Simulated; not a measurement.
Worked example: relaxation of the atoms of FeTe (P4/nmm, lowered to P4mm by moving one atom; 4 atoms in the cell).

Method of the run: LDA (PW92), default PAW files made with PBE (plane waves).

The change in words: one atom moved by 0.15 angstrom; relax: default → atoms; relax.f_tol: default → 0.02 eV/Å. Reference geometry:
```xyz
4
Lattice="3.6450 0.0000 0.0000 0.0000 3.6450 0.0000 0.0000 0.0000 6.4950" Properties=species:S:1:pos:R:3 pbc="T T T"
Fe     1.8225     1.8225     0.0000
Fe     0.0000     0.0000     0.0000
Te     0.0000     1.8225     4.6784
Te     1.8225     0.0000     1.8166
```
Moments meant for the start (each program seeds them in its own way; μB, in the order of the atoms Fe Fe Te Te): 4.0 4.0 0.0 0.0.

Reference input (self-consistent single point, DFT, LDA (PW92), plane waves, default PAW files made with PBE): basis.ecutwfc = 30.9 Ry; kpoints.mp_grid.grid = 7 7 3; hamiltonian.xc = lda; hamiltonian.pseudopotentials = {kind: paw} (the program's default PAW files); magnetization.spin_polarized = true; scf.occupations.method = fermi_dirac; scf.occupations.width = 0.0073 Ry. This run's input differs from it in these lines:

```diff
@@ -8,3 +8,3 @@
     - { symbol: Fe, position: [0.000000, 0.000000, 0.000000], spin: 4.0 }
-    - { symbol: Te, position: [0.000000, 0.500000, 0.720310] }
+    - { symbol: Te, position: [0.000000, 0.500000, 0.743405] }
     - { symbol: Te, position: [0.500000, 0.000000, 0.279690] }
@@ -21,2 +21,4 @@
   occupations: { method: fermi_dirac, width: 0.0073 Ry }
+relax:
+  f_tol: 0.02
 output:
```

The program printed (abridged):

```
   [... SCF lines of the steps left out ...]
relax step   1: F+E_penalty+E_count = -22494.41447412 eV  Δ(F+E_penalty+E_count) = +0.000e0 eV  max|allowed force component| = 1.029e0 eV/Å  Δτ_max = 0.0000 Å  (14 SCF iters, dr2 threshold 1.00e-5 eV, accepted)
relax step   2: F+E_penalty+E_count = -22494.48729999 eV  Δ(F+E_penalty+E_count) = -7.283e-2 eV  max|allowed force component| = 1.089e-1 eV/Å  Δτ_max = 0.0718 Å  (9 SCF iters, dr2 threshold 6.61e-5 eV, accepted)
relax step   3: F+E_penalty+E_count = -22494.48789491 eV  Δ(F+E_penalty+E_count) = -5.949e-4 eV  max|allowed force component| = 1.859e-2 eV/Å  Δτ_max = 0.0119 Å  (8 SCF iters, dr2 threshold 7.41e-7 eV, accepted)
relax step   4: F+E_penalty+E_count = -22494.48789510 eV  Δ(F+E_penalty+E_count) = -1.898e-7 eV  max|allowed force component| = 1.873e-2 eV/Å  Δτ_max = 0.0000 Å  (2 SCF iters, accepted)
the relaxation is at rest under the 8 symmetry operations that the run kept from its start: a minimum is not shown …
the relaxation's final electronic state is not compared with the one that a single-point calculation of its input finds at the relaxed geometry …
Stability not checked: this state was not tested for a lower state beside it, because too few of the mixer's solves of this state at the end of the SCF gave a …
Magnetization: 2.7146 μB (33.3573 up, 30.6427 down)
   [... lines left out ...]
Absolute magnetization: 2.9214 μB (∫|ρ↑−ρ↓|, with the PAW one-centre terms)
Free energy (F): -22494.487895 eV
Fermi energy:    11.692447 eV
   [... lines left out ...]
  F+E_penalty+E_count = -22494.48789510 eV   max|allowed force component| = 1.873e-2 eV/Å
  atoms:
    - { symbol: Fe, position: [0.5, 0.5, 0.005768424321433963] }
    - { symbol: Fe, position: [-3.9627731540279286e-35, 0.0, 0.005768424321433963] }
    - { symbol: Te, position: [-3.9627731540279286e-35, 0.5, 0.7439541798370268] }
    - { symbol: Te, position: [0.5, 0.0, 0.2676039715201053] }
```

The run converged. 

Summary of the result:
* **Free energy E − TS (on the zero of these files)**: -22494.4879 eV
* **Fermi level (on the code's own zero)**: 11.69 eV
* **Pressure**: -2.78 GPa
* **Largest force (vector length)**: 0.019 eV/Å
* **Size of the cell's spin moment**: 2.71 μB
* **Relaxation steps**: 4

The starting cell comes from a database of computed structures (which also holds hypothetical and non-ambient phases and stackings), without a prior relaxation at this level. Its lattice was rescaled by up to half a per cent. For this run, on top of that: one atom moved by 0.15 angstrom. The magnetic order is ferromagnetic, as reached from the typed start; others were not searched systematically. Real FeTe orders antiferromagnetically at low temperature (bicollinear stripes), which this small cell cannot hold. The relaxation keeps the symmetry of its start, so its end need not be a minimum. The program's pressure includes its estimate of the finite-basis (Pulay) stress.

Cost on one core of a shared machine: roughly 50 s.

Keys are those of the program.
